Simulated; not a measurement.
## rock-salt PbS (1 1 1) on zinc-blende InAs (1 1 1) (film strained to the substrate, started from cuts of the bulks and a machine-learned relaxation; metallic at this level, with no gap by band count; slabs As4In4 and Pb4S4, both on their formulas)

A periodic stack without vacuum, rock-salt PbS (1 1 1) on zinc-blende InAs (1 1 1) (film strained to the substrate, started from cuts of the bulks and a machine-learned relaxation; metallic at this level, with no gap by band count; slabs As4In4 and Pb4S4, both on their formulas): substrate slab As4In4, film Pb4S4, surface cells [[-1, 1], [-1, 0]] and [[1, 0], [0, 1]], film strained by +2.9 and +2.9 %, outermost planes In/As and S/Pb as cut, which need not be the usual terminations.

The start was prepared with a machine-learned potential, and the result is one local minimum, with the in-plane cell held and forces under 0.04 eV/Å; the film can end far from its bulk form.

All values below come from PBE (plane waves to 420 eV, PAW). Scalar-relativistic, without spin–orbit coupling; the runs are not spin-polarised. Its k-point mesh 6×6×1, Fermi–Dirac width 0.05 eV.

The interface area is 16.6 Å². The period is 28.00 Å. The heights between the nearest atoms of the two slabs at the two interfaces is 2.26 and 2.33 Å and the In–Pb contacts across the interfaces within 1.22 times the sum of covalent radii is 2, mean 3.39 Å. The As–S contacts across the interfaces within 1.22 times the sum of covalent radii is 1, mean 2.26 Å. The two interfaces are unlike: As faces S at one, and In faces Pb at the other.

```
CELL_PARAMETERS angstrom
      4.37249    -0.00118     0.11270
      2.18516     3.78647     0.13809
      3.64221     1.87074    28.15468
ATOMIC_POSITIONS crystal
  As 0.53551 0.19257 0.07492
  As 0.78197 0.44250 0.20268
  As 0.03021 0.68857 0.33055
  As 0.27332 0.94241 0.45748
  In 0.22875 0.88436 0.03693
  In 0.47052 0.13019 0.17033
  In 0.71890 0.37673 0.29756
  In 0.96033 0.63068 0.42546
  Pb 0.87877 0.51199 0.59269
  Pb 0.14065 0.76848 0.71363
  Pb 0.39648 0.02544 0.83405
  Pb 0.64402 0.28360 0.95362
  S  0.24021 0.88120 0.53808
  S  0.49077 0.13894 0.65348
  S  0.74257 0.39374 0.77404
  S  0.99459 0.64832 0.89428
```
